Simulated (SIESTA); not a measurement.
Worked example: self-consistent single point of CaSe (Fm-3m, 2 atoms in the cell) in SIESTA.

Method: LDA PW92, numerical atomic orbitals DZP, PseudoDojo LDA standard norm-conserving potentials (rewritten from UPF to PSML) run with SIESTA.

```yaml
crystal:
  lattice:
    - [0.00000, 3.04004, 3.04004]
    - [3.04004, 0.00000, 3.04004]
    - [3.04004, 3.04004, 0.00000]
  atoms:
    - { symbol: Ca, position: [0.00000, 0.00000, 0.00000] }
    - { symbol: Se, position: [0.50000, 0.50000, 0.50000] }
```

Reference input (self-consistent single point, DFT, GGA PBE, numerical atomic orbitals DZP, PseudoDojo PBE standard norm-conserving potentials (rewritten from UPF to PSML)): XC.functional = GGA; XC.authors = PBE; potentials = PseudoDojo PBE standard; PAO.BasisSize = DZP; PAO.EnergyShift = 0.005 Ry; MeshCutoff = 400 Ry; kgrid.MonkhorstPack = 6 6 6; OccupationFunction = FD; ElectronicTemperature = 10 K; MaxSCFIterations = 150; SCF.Mixer.Method = Pulay; SCF.Mixer.Weight = 0.1. This run's input differs from it in these lines:

```diff
@@ -1,2 +1,2 @@
-# files in the folder: Ca.psml Se.psml (PseudoDojo PBE standard)
+# files in the folder: Ca.psml Se.psml (PseudoDojo LDA standard)
 SystemName  CaSe
@@ -22,4 +22,4 @@
 
-XC.functional                GGA
-XC.authors                   PBE
+XC.functional                LDA
+XC.authors                   PW92
 PAO.BasisSize                DZP
```

Log, with long lists cut:

```
        iscf     Eharris(eV)        E_KS(eV)     FreeEng(eV)     dDmax    Ef(eV) dHmax(eV)
   scf:    1    -4348.955462    -4351.445110    -4351.445110  1.459507 -4.087881  2.950330
   scf:    2    -4351.646095    -4351.548413    -4351.548413  0.031702 -3.941635  2.485150
   scf:    3    -4351.835184    -4351.735361    -4351.735361  0.143526 -5.010392  0.607538
   scf:    4    -4351.738130    -4351.737917    -4351.737917  0.049679 -3.885440  0.274007
   scf:    5    -4351.740185    -4351.739169    -4351.739169  0.008340 -3.808877  0.100586
   scf:    6    -4351.739708    -4351.739515    -4351.739515  0.006855 -3.773408  0.003814
   scf:    7    -4351.739516    -4351.739515    -4351.739515  0.000293 -3.771604  0.000337
   scf:    8    -4351.739515    -4351.739515    -4351.739515  0.000047 -3.771435  0.000057
mix: Pulay -- inversion failed, > SVD [rank/size] 3 / 5
   scf:    9    -4351.739515    -4351.739515    -4351.739515  0.000003 -3.771442  0.000001
SCF Convergence by DM+H criterion
max |DM_out - DM_in|         :     0.0000029793
max |H_out - H_in|      (eV) :     0.0000008316
SCF cycle converged after 9 iterations

Using DM_out to compute the final energy and forces

siesta: E_KS(eV) =            -4351.7395

siesta: E_KS - E_eggbox =     -4351.7395

siesta: Atomic forces (eV/Ang):
     1    0.000000    0.000000    0.000000
     2    0.000000    0.000000    0.000000
   Tot    0.000000    0.000000    0.000000
   Max    0.000000
   Res    0.000000    sqrt( Sum f_i^2 / 3N )
   Max    0.000000    constrained

Stress tensor Voigt[x,y,z,yz,xz,xy] (kbar):        6.28        6.28        6.28       -0.00       -0.00       -0.00
(Free)E + p*V (eV/cell)    -4351.9596
Target enthalpy (eV/cell)    -4351.7395

siesta: Program's energy decomposition (eV):
siesta: FreeEng =     -4351.739515

   [... lines left out ...]
siesta:     0.003917   -0.000000   -0.000000
siesta:    -0.000000    0.003917   -0.000000
siesta:    -0.000000   -0.000000    0.003917

siesta: Cell volume =         56.191201 Ang**3

siesta: Pressure (static):
siesta:                Solid            Molecule  Units
siesta:          -0.00004267         -0.00004267  Ry/Bohr**3
siesta:          -0.00391732         -0.00391733  eV/Ang**3
siesta:          -6.27624258         -6.27625486  kBar
```

The run converged in 9 iterations. Against the reference run the pressure goes from 2.98 to -0.63 GPa and the gap on the mesh goes from 2.658 to 2.437 eV.

The starting cell comes from a database of computed structures (which also holds hypothetical and non-ambient phases and stackings), without a prior relaxation at this level. Its lattice was rescaled by a random factor within 2.5 % of one. Values carry the incompleteness of an atom-centred basis. The basis of the alkali or alkaline-earth atoms may lack their empty d shell, which can raise the gap. The small basis also shifts the pressure, here by at least as much as the change of functional does: this cell is stretched beyond the equilibrium of PBE, where a converged basis gives a negative pressure. So read the change in pressure between the two runs, not either value or its sign.
